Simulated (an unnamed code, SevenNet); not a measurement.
How the equilibrium lattice constant a of GaSe (R3m, No. 160; start mp-11342; another space group than a measured phase of this formula) moves with the method

No measured value is used here.

```json
[
 {"level (code)": "SevenNet-0 (SevenNet)", "value (Å)": "3.821"},
 {"level (code)": "LDA (unnamed code)", "value (Å)": "3.715"},
 {"level (code)": "PBE (unnamed code)", "value (Å)": "3.815"},
 {"level (code)": "PBEsol (unnamed code)", "value (Å)": "___"},
 {"level (code)": "PBE-D3(BJ) (unnamed code)", "value (Å)": "3.772"}
]
```

Question: What belongs in the gaps?

Answer: 
- PBEsol (unnamed code), value (Å): 3.747

SevenNet-0, LDA, PBE, PBEsol, PBE-D3(BJ): the relaxation could not lower the start's symmetry, so the cell can be a saddle point above a distorted one. The unnamed code's density-functional and Hartree–Fock values are scalar-relativistic unless marked +SOC, with PAW data made under PBE.

Machine-learned potentials (SevenNet-0) are trained on DFT data, which may include these solids.

A start named mp-… is a Materials Project structure, which can be a computed phase never made.
